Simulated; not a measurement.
The reference is a 12-atom supercell of TiO₂ in the anatase structure (space group I4_1/amd, No. 141; a = 3.778 Å, c = 9.584 Å) at its relaxed geometry.

The values are results of r2SCAN, no SOC, not measurements.

One neutral defect a cell, atoms relaxed at fixed cell.

One change was made to it. Results:

The largest displacement of a host atom from its site in the perfect cell is 0.29 Å; the pressure goes from zero to 6.6 GPa.

Problem. Name the change that was made.
A) C on a O site
B) Te on a O site, symmetric start
C) Ti interstitial (started 1.80 Å from the nearest host atom)
D) Ti vacancy, symmetric start

Solution. A, C on a O site. For comparison, the pressure in the other runs: Te on a O site, symmetric start gives 33.8 GPa; Ti vacancy, symmetric start gives 1.2 GPa; Ti interstitial (started 1.80 Å from the nearest host atom) gives 14.0 GPa.

The magnetic state is the one reached from the starting moments; the real material's order can differ, and small cells can't hold many antiferromagnetic ones. The cell is small, so the values are those of an ordered compound at a high defect concentration; dilute-limit values will differ. A case with no gap was solved on a k-mesh chosen for an insulator, which is coarse for it. Defects with a symmetric start kept the site's symmetry and may sit on a saddle; the others started slightly shaken. Starting moments died away, wholly or in part, for Te on a O site and Ti interstitial (started 1.80 Å from the nearest host atom); another magnetic solution may exist. No Hubbard U is applied, and correlation can decide whether such a compound is a metal. Spin-polarised in the final run: C on a O site, Te on a O site, Ti vacancy and Ti interstitial (started 1.80 Å from the nearest host atom); the other runs are not. Gaps under 0.05 eV, about the width of the smearing, are given as zero.
